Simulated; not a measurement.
A periodic model of liquid or glassy (it is in mid-quench) Mo20Si10N20: The frame is taken from the quench, at a set temperature of 2392 K (mean kinetic temperature of the ramp that ends there 2412 K), run with the CHGNet potential and a short-range wall. N atoms were pushed apart under 1.9 Å during the dynamics, to hinder bonds among them. The volume is set by the preparation, not predicted. It is a model cell: composition and starting density were chosen by hand, and all elements were melted together. Formal charges leave 100 electrons over. Levels lie close to the Fermi energy in this frame, and no moments were tried. The stretch lasted under a few ps.

```xyz
50
Lattice="8.4787 0.0000 0.0000 0.0000 8.4787 0.0000 0.0000 0.0000 8.4787" Properties=species:S:1:pos:R:3 pbc="T T T"
Mo     1.2191     7.0037     5.1425
Mo     6.8338     7.3617     2.1784
Mo     3.5233     4.5028     7.9017
Mo     1.2140     6.2807     8.0095
Mo     3.1814     8.0353     7.0764
Mo     0.0480     2.7340     7.0873
Mo     2.6527     0.9454     3.6403
Mo     5.3529     5.2332     2.1999
Mo     8.2187     2.0959     1.0970
Mo     1.0565     7.8188     2.1261
Mo     2.4408     2.1536     6.0075
Mo     5.7811     4.2437     5.5385
Mo     6.7953     8.3165     7.6088
Mo     2.8462     4.5318     5.0890
Mo     6.1753     3.1534     2.8375
Mo     4.4940     7.3407     3.9147
Mo     0.7087     3.2955     4.2716
Mo     5.3301     1.0011     5.1832
Mo     8.2050     0.5201     3.9455
Mo     5.6466     2.0556     7.5592
Si     0.7732     4.7529     6.1025
Si     6.3984     6.7092     5.7365
Si     3.4364     6.5670     1.2081
Si     3.4684     3.3675     2.5607
Si     4.5511     0.3707     0.9322
Si     7.7585     5.3160     3.5226
Si     6.4812     4.6447     8.3176
Si     0.7992     0.2310     7.0077
Si     3.5942     2.2729     0.3687
Si     0.4325     4.7996     1.0125
N      6.5239     7.7908     4.2456
N      1.6356     8.3502     0.1421
N      2.3409     5.5770     6.6341
N      7.4978     4.2677     6.6667
N      4.4302     2.3245     3.7448
N      4.1378     3.2382     6.1596
N      0.9583     1.4918     2.6203
N      3.3867     8.0585     2.2103
N      3.1273     7.8938     4.9672
N      5.1264     7.7939     6.4904
N      1.9970     5.6186     1.0582
N      0.8637     3.4971     0.1471
N      6.1962     0.3198     1.1242
N      7.6332     5.8317     0.6241
N      0.3791     1.5442     5.4697
N      6.7260     1.6065     3.4310
N      3.6226     5.5736     3.4842
N      6.7870     3.1571     0.7724
N      8.1547     7.2341     6.7490
N      8.3069     3.9306     2.6102
```

Calculation: PBE, scalar-relativistic without spin-orbit coupling (plane waves to 420 eV, PAW). Sampling: one k-point at (1/4, 1/4, 1/4); Fermi-Dirac width 0.1 eV; no spin polarisation. One k-point is coarse where levels lie close to the Fermi energy, as here: forces can move by some tenths of an eV/Å on a denser mesh.

### Question
What static pressure (without the ions' kinetic part) does the frame have on this sampling and cutoff?

### Answer
11.41 GPa

### Question
List the forces that the calculation returns.

### Answer

```csv
atom,Fx,Fy,Fz
Mo1,0.31,0.43,-0.63
Mo2,1.32,-0.98,-0.24
Mo3,2.56,-0.44,0.07
Mo4,-1.44,5.81,-5.68
Mo5,1.14,0.78,1.45
Mo6,-1.33,-4.54,-1.44
Mo7,0.16,1.04,0.30
Mo8,-2.64,1.85,0.34
Mo9,1.47,-3.10,0.68
Mo10,0.00,0.83,-0.14
Mo11,0.71,-1.68,1.70
Mo12,1.03,0.52,0.20
Mo13,-1.92,2.24,2.11
Mo14,3.57,1.14,-2.88
Mo15,-0.94,1.12,1.04
Mo16,2.42,-2.47,-2.58
Mo17,0.88,-2.40,-0.52
Mo18,0.92,2.20,-1.53
Mo19,1.24,0.06,0.41
Mo20,-0.26,1.69,-0.29
Si21,-3.29,1.27,-0.05
Si22,-0.14,-1.47,-1.01
Si23,1.68,-0.11,-0.34
Si24,0.13,-0.38,0.99
Si25,-2.87,-0.97,-0.39
Si26,-0.85,1.13,1.80
Si27,-1.19,0.58,-1.30
Si28,0.12,1.67,0.38
Si29,-1.76,0.73,-0.09
Si30,-0.18,-1.89,6.21
N31,-1.47,-0.80,1.02
N32,-0.87,-1.11,-1.08
N33,1.44,0.18,-0.96
N34,-2.44,1.86,1.20
N35,-0.85,0.02,-1.80
N36,1.00,0.68,0.82
N37,0.64,-0.90,0.11
N38,0.84,-0.36,-0.16
N39,-4.39,0.49,2.64
N40,1.83,-0.41,-0.14
N41,0.42,-1.09,5.10
N42,1.45,-2.62,0.21
N43,1.31,0.06,-0.77
N44,-1.39,0.39,-0.52
N45,1.30,1.06,0.58
N46,0.51,-2.75,1.70
N47,0.74,-1.30,-0.08
N48,-3.57,1.73,-1.89
N49,1.31,-0.52,-2.07
N50,1.33,0.73,-2.47
```
(forces in eV/Å)
